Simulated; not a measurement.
Consider a (001) superlattice of 6 layers of CaSe and 6 of AgBr (both in the rock salt type), in-plane lattice that of AgBr; the cell holds Ca6Se6Ag6Br6. Offsets are the edge of AgBr less that of CaSe.

Levels used, each named beside its values: PBE (plane waves to 420 eV, PAW); HSE06 (plane waves to 420 eV, PAW). Geometries and values that name no level are of the first. No spin–orbit coupling; PBE gaps are too small against experiment. Its k-point mesh 6×6×1, Fermi–Dirac width 0.01 eV. HSE06 ran on meshes of its own (5×5×3, 5×5×4); its edges and gaps are taken over the mesh and over extra points off it, mostly where PBE has its edges.

Q: Predict its period, gap and band alignment.

A: period: 35.51 Å
in-plane lattice vector: 4.130 Å
strain of bulk CaSe held on this lattice, in plane and along the normal: -1.97 %, then +0.78 %
PBE gap of the superlattice over the mesh and listed points off it: 1.04 eV
valence offset, AgBr less CaSe (PBE): +0.29 eV
conduction offset, AgBr less CaSe (PBE): -1.02 eV
alignment (PBE): type I (straddling)
valence offset, AgBr less CaSe (HSE06 edges on the PBE line-up): -0.07 eV
conduction offset, AgBr less CaSe (HSE06 edges on the PBE line-up): -0.97 eV
alignment (HSE06 edges on the PBE line-up): type II (staggered)
